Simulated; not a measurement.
## Effect of uniaxial stress, 1 GPa compression along z on ZnSe

Start from ZnSe in the zinc blende structure (space group F-43m, No. 216; a = 5.733 Å). Axes: x, y, z lie along the cube axes.

One thing is altered: uniaxial stress, 1 GPa compression along z; all other stress components relax to zero.

The values are results of DFT with PBE, PAW potentials and a 420 eV plane-wave cutoff, no spin-orbit coupling, not measurements. Settings: 10×10×10 k-points, 0.05 eV Fermi–Dirac smearing.

The volume per atom decreases by 0.147 Å³ to 23.41 Å³ and the space group changes from F-43m (No. 216) to I-4m2 (No. 119). The shortest interatomic distance shrinks by 0.0047 Å, from 2.482 Å to 2.478 Å and the energy rises by 1.7 meV/atom. The band gap falls by 0.05 eV, from 1.15 eV to 1.10 eV and the gap character stays direct at Γ. The electron mass remains 0.090 mₑ (at Γ) and the valence-band top at Γ (three highest levels, from the VBM) goes from 0.00, 0.00, 0.00 eV to 0.00, -0.10, -0.10 eV. The valley order (the lowest conduction-band minima on the path, energy above the VBM, named in the base's zone) goes from Γ 1.15 eV; L along ⟨111⟩ 2.49 eV to Γ 1.10 eV; L along [1-11] 2.42 eV and the strain response (xx, yy, zz) amounts to (+0.81, +0.81, −2.22) %.

Masses are band curvatures over ±0.01 Å⁻¹ around the edge. Beyond what the load breaks, stability against distortions was not tested. Labels are those of the standard path for the cell's own space group.
